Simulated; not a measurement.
Consider BiAu$_{2}$ in the cubic Laves (MgCu2 type) structure (space group Fd-3m, No. 227; a = 7.945 Å).

Computed with Kohn–Sham DFT with the PBEsol functional, run with PAW and 420 eV plane waves, no spin-orbit coupling.

One change was made to it. Results:

| quantity | base | after |
|---|---|---|
| shortest interatomic distance | 2.809 Å | 2.794 Å |
| density | 15.97 g/cm³ | 16.10 g/cm³ |

Question: Which of these changes matches the shifts?
(A) Bi → Fe
(B) Au → Br
(C) Bi → Tl

Answer: C, Bi → Tl. For comparison, the shortest interatomic distance in the other runs: Bi → Fe gives 2.646 Å; Au → Br gives 3.057 Å.

The magnetic state is the one reached from the starting moments; the real material's order can differ, and small cells can't hold many antiferromagnetic ones. No phonon test of stability was made. As relaxed here, TlAu2, FeAu2 and BiBr2 are hypothetical phases, not in the database extracts checked. Spin-polarised in the final run: FeAu2; the other runs are not.
